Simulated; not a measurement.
```
CELL_PARAMETERS angstrom
      3.89318     0.00000     0.00000
     -1.94659     3.37159     0.00000
      0.00000     0.00000    31.81695
ATOMIC_POSITIONS crystal
  Al 0.00000 0.00000 0.00009
  P  0.00000 0.00000 0.07525
  Al 0.66667 0.33333 0.10015
  P  0.66667 0.33333 0.17509
  Al 0.33333 0.66667 0.20008
  P  0.33333 0.66667 0.27504
  Al 0.00000 0.00000 0.30004
  P  0.00000 0.00000 0.37500
  Al 0.66667 0.33333 0.39999
  P  0.66667 0.33333 0.47496
  Al 0.33333 0.66667 0.49995
  P  0.33333 0.66667 0.57491
  Al 0.00000 0.00000 0.59991
  P  0.00000 0.00000 0.67487
  Al 0.66667 0.33333 0.69985
  P  0.66667 0.33333 0.77480
  Al 0.33333 0.66667 0.79996
  P  0.33333 0.66667 0.87512
  Al 0.66667 0.33333 0.90001
  P  0.66667 0.33333 0.97493
```

All values below come from PBE (plane waves to 420 eV, PAW). No spin–orbit coupling; PBE gaps are too small against experiment. Its k-point mesh 9×9×2, Fermi–Dirac width 0.01 eV.

Which polytype is this, and how does it compare with the cubic form?

AlP 10H (hccccccchc), stacking ACBACBACBC, hexagonality 20 %, space group P3m1 (a stacking that need not occur in nature); +0.5 meV/atom against 3C, layer spacing over a = 0.8172 (ideal 0.8165).
